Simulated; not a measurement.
## A computed series for BaZrO3: response to strain

The reference is BaZrO₃ in the cubic perovskite structure (space group Pm-3m, No. 221).

```
CELL_PARAMETERS angstrom
      4.22716     0.00000     0.00000
      0.00000     4.22716     0.00000
      0.00000     0.00000     4.22716
ATOMIC_POSITIONS crystal
  Ba 0.00000 0.00000 0.00000
  Zr 0.50000 0.50000 0.50000
  O  0.50000 0.00000 0.50000
  O  0.00000 0.50000 0.50000
  O  0.50000 0.50000 0.00000
```

Cartesian axes are those of the cell as printed.

Strains are applied to the cell and any free atomic positions relax; under biaxial strain the out-of-plane vector relaxes too.

The values are results of PBE (PAW; 420 eV plane waves; no spin-orbit coupling), not measurements.

```tsv
biaxial strain, plane normal [111], relaxed out of plane (%)	band gap (eV)
0	3.18
0.5	?
1	3.05
1.5	2.99
2	2.92
2.5	2.86
```

### Question
Fit E_g = E₀ + Dε (ε in %) to the rows shown and predict the withheld row.

### Answer
Least squares on the printed values gives E₀ = 3.18 eV, D = -128 meV per % of strain (largest residual 0.00 eV); this predicts 3.12 eV, and the run gives 3.12 eV, in agreement.

Whether these cells are dynamically stable was not tested.
